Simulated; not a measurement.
Base system: TiC in the rock salt structure (space group Fm-3m, No. 225; a = 4.333 Å; relaxed with 0.1 eV smearing). Axes: x, y, z lie along the cube axes.

Perturbation: tensile biaxial strain of 4.46 % in the plane normal to [110], as in epitaxy on a mismatched substrate; the out-of-plane cell vector and the atoms relax.

Levels (PAW): PBE (420 eV, no spin-orbit coupling); r2SCAN (500 eV, no SOC).

The geometry is relaxed with PBE.

```
Item              Value
------------  ---------
PBE pressure  -13.6 GPa
```

Q: What does r2SCAN give at this geometry for the pressure?

A: The pressure falls by 1.4 GPa, from -13.6 GPa to -15.0 GPa.

A biaxial case was relaxed in a doubled cell and then solved in the primitive one. Single points use the geometry relaxed with PBE. Their cutoffs differ, which shifts pressures a little. Whether these cells are dynamically stable was not tested. The final runs are not spin-polarised.
